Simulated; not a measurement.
```
Be
1.0
    2.26452     0.00000     0.00000
   -1.13226     1.96113     0.00000
    0.00000     0.00000    21.43331
Be
12
Direct
  0.00000   0.00000   0.00000
  0.33333   0.66667   0.08409
  0.00000   0.00000   0.16695
  0.33333   0.66667   0.25000
  0.00000   0.00000   0.33305
  0.33333   0.66667   0.41591
  0.00000   0.00000   0.50000
  0.66667   0.33333   0.58409
  0.00000   0.00000   0.66695
  0.66667   0.33333   0.75000
  0.00000   0.00000   0.83305
  0.66667   0.33333   0.91591
```

Method: PBE (plane waves to 420 eV, PAW). Spin–orbit coupling is left out. Its k-point mesh 27×27×4, Fermi–Dirac width 0.1 eV.

This stack holds a planar fault. Which, and at what energy?

2 × I1 fault in 2H of Be, layers chhhhhchhhhh; about 230 mJ/m² each.
